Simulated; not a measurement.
Consider a (0001) superlattice of 9 layers of ZnS and 3 of CdS (both in the wurtzite type), in-plane lattice that of ZnS; the cell holds Zn9S12Cd3 (ZnS held in this type, which need not be the stable form).

Methods: PBE (plane waves to 420 eV, PAW); HSE06 (plane waves to 420 eV, PAW). Geometries and values that name no level are of the first. Scalar-relativistic, without spin–orbit coupling; PBE gaps are too small against experiment. Its k-point mesh 9×9×1, Fermi–Dirac width 0.01 eV. HSE06 ran on meshes of its own (6×6×1); its edges and gaps are taken over the mesh and over extra points off it, mostly where PBE has its edges.

Problem. Predict its period and gap.

Solution. 
| Quantity | Result |
|---|---|
| period | 39.36 Å |
| in-plane lattice vector | 3.845 Å |
| strain of bulk CdS held on this lattice, in plane and along the normal | -8.37 %, then +7.21 % |
| PBE gap of the superlattice over the mesh and listed points off it | 1.01 eV |
| HSE06 gap of the superlattice over the mesh and listed points off it | 1.95 eV |
